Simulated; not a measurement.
The starting structures come from a database of crystals and need not be the phases stable at ambient conditions.

 Where the default PAW files enter, the runs use the earlier of the program's two default sets.

Evanescent states of Y$_{2}$C(NO)$_{2}$ (P-3m1, not sure to be the ambient phase, 7 atoms a cell, 13.8 Å³ an atom) along the normal of (100)

The numbers are results of r2SCAN (plane waves, PAW), not measurements.

The gap is the functional's own. No spin-orbit coupling. Mid-gap values are interpolated on the energy grid.

Energies count from the valence-band top; κ is the least over a 8×4 mesh across the current.

| E (eV) | κ (1/Å) | where |
|---|---|---|
| 0.10 | 0.160 | off Γ |
| 0.32 | 0.253 | off Γ |
| 0.53 | 0.311 | off Γ |
| 0.73 | 0.354 | off Γ |
| 0.94 | 0.388 | off Γ |
| 1.16 | 0.416 | off Γ |
| 1.36 | 0.439 | off Γ |
| 1.57 | 0.457 | off Γ |
| 1.78 | 0.473 | off Γ |
| 2.00 | 0.486 | off Γ |
| 2.21 | 0.473 | Γ |
| 2.42 | 0.457 | Γ |
| 2.62 | 0.440 | Γ |
| 2.83 | 0.421 | Γ |
| 3.04 | 0.399 | Γ |
| 3.25 | 0.374 | Γ |
| 3.46 | 0.345 | Γ |
| 3.67 | 0.310 | Γ |
| 3.88 | 0.268 | Γ |
| 4.09 | 0.211 | Γ |
| 4.30 | 0.120 | Γ |

Q: How thick must the barrier be to attenuate the transmission by 10^4 when the electrodes' Fermi level lies at 3.04 eV, and what attenuation does that film give at 2.42 eV?

A: d = 4 ln 10 / (2 × 0.399) = 11.5 Å. At 2.42 eV it gives 4 × 0.457/0.399 = 4.6 decades.
